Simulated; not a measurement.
# CaF2-ML (1×1) on GaS (1×1), started at parallel, no shift (facing F atop S, held by symmetry; CaF2-ML a predicted or substrate-bound sheet, here free; layers strained to one cell)

Methods: PBE+D3(BJ) (plane waves to 420 eV, PAW); PBE+D3(BJ) with spin-orbit coupling (plane waves to 420 eV, PAW); HSE06 (plane waves to 420 eV, PAW). Geometries and values that name no level are of the first. Values not marked SOC have no spin–orbit coupling; PBE gaps are too small against experiment. Its k-point mesh 9×9×1, Fermi–Dirac width 0.01 eV. HSE06 ran on meshes of its own (9×9×1); its edges and gaps are taken over the mesh and over extra points off it, mostly where PBE has its edges. A dipole correction is on.

The gap between facing atomic planes comes out as 3.34 Å, the step of the vacuum level across the stack (top less bottom) is -0.05 eV and the interaction energy of the frozen layers is -10.3 meV/Å². The interaction energy without the D3 term at this geometry is +1.7 meV/Å². The PBE gap over the mesh and listed points off it is 2.52 eV, indirect (lowest direct gap 2.68 eV) and the valence and conduction edges under the vacuum level of the lower face is 6.25 and 3.73 eV. The HSE06 gap at the same geometry is 3.29 eV, the PBE+SOC gap at the same geometry comes out as 2.52 eV and the valence and conduction offsets, upper less lower, from the shift of the potential inside the sheets is -2.65 and +1.94 eV. The pair of offsets from the separate layers' vacuum levels is -2.53 and +2.06 eV. The alignment is type I (straddling).

```yaml
crystal:
  lattice:
    - [3.59134, 0.00000, 0.00000]
    - [-1.79567, 3.11019, 0.00000]
    - [0.00000, 0.00000, 27.64000]
  atoms:
    - { symbol: S, position: [0.66667, 0.33333, 0.32191] }
    - { symbol: Ga, position: [0.33333, 0.66667, 0.36144] }
    - { symbol: Ga, position: [0.33333, 0.66667, 0.45007] }
    - { symbol: S, position: [0.66667, 0.33333, 0.48960] }
    - { symbol: F, position: [0.66667, 0.33333, 0.61043] }
    - { symbol: Ca, position: [0.00000, 0.00000, 0.64497] }
    - { symbol: F, position: [0.33333, 0.66667, 0.67982] }
```
